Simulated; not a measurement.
Start from HfS2 in the CdI2 type structure (space group P-3m1, No. 164; a = 3.6057 Å, c = 5.7680 Å; layered, stacked along the Cartesian z axis). Axes: x lies along a and z along c of the hexagonal cell.

The values are results of PBE-D3(BJ), scalar-relativistic without spin-orbit coupling, not measurements.

For the base:

| Property | Result |
|---|---|
| Band gap | 0.85 eV |

Modification: the cell is stretched by 2.49 % along x with no lateral relaxation; the atoms relax in the strained cell.

Problem. Estimate the effect on the stress.

Solution. The stress (xx, yy, zz, yz, xz, xy; compression positive) amounts to (-3.34, -0.63, -0.19, 0.08, 0.00, 0.00) GPa.

Problem. How does this affect the band gap?

Solution. The band gap increases by 0.07 eV (0.85 eV → 0.92 eV).

Problem. What does the calculation give for the energy relative to the base after the change?

Solution. The energy grows by 5.8 meV/atom.

Spin-orbit coupling, missing from the scalar runs, can matter with Hf. No phonon test of stability was made.
